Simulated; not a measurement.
**Carrier properties of BP (Imm2)**

```
CELL_PARAMETERS angstrom
      0.03975     2.29843     2.24186
      2.29843     0.03975     2.24186
      2.33818     2.33818     0.00000
ATOMIC_POSITIONS crystal
  B  0.00148 0.00148 0.99852
  P  0.24852 0.24852 0.25148
```

The numbers are results of r2SCAN with spin-orbit coupling, rigid bands (plane waves, PAW), not measurements. Condition of this run: uniaxial stress along [110] of -12 GPa (compression positive) (the target of the relaxation). How the cell was made: cell and atoms relaxed with PBEsol, then loaded as said.

The band gap comes out as 0.94 eV and the electron conductivity mass (300 K, dilute) is 0.24 (x), 0.24 (y), 4.0 (z) mₑ. Here x, y and z are the Cartesian axes of the cell above. The principal axes in the xy plane are [110] and [1-10], and electrons are much lighter along [110] than along [1-10], which the equal x and y values hide. The hole conductivity mass (300 K, dilute) comes out as 0.30 (x), 0.30 (y), 0.45 (z) mₑ. The effective density of states N_c (300 K) is 2.4e19 cm⁻³, the effective density of states N_v (300 K) is 5.0e18 cm⁻³ and the density-of-states mass, electrons is 0.97 mₑ. The density-of-states mass, holes is 0.34 mₑ, the Seebeck coefficient, n-type 1e19 cm⁻³, 300 K is -284 μV/K and the best n-type power factor at 300 K for τ = 10 fs (best of x, y and z; densities from 1e16 to 1e21 cm⁻³ tried, whether or not they can be reached) is 11.7 μW/(cm·K²) at 3e19 cm⁻³. The Seebeck coefficient, p-type 1e19 cm⁻³, 300 K is 211 μV/K. The best p-type power factor at 300 K for τ = 10 fs (best of x, y and z; densities from 1e16 to 1e21 cm⁻³ tried, whether or not they can be reached) is 8.5 μW/(cm·K²) at 3e20 cm⁻³.

Rigid bands; masses and Seebeck coefficients take one relaxation time τ for all states and one kind of carrier; polarons and phonon drag are left out. Geometry: cell and atoms relaxed with PBEsol.
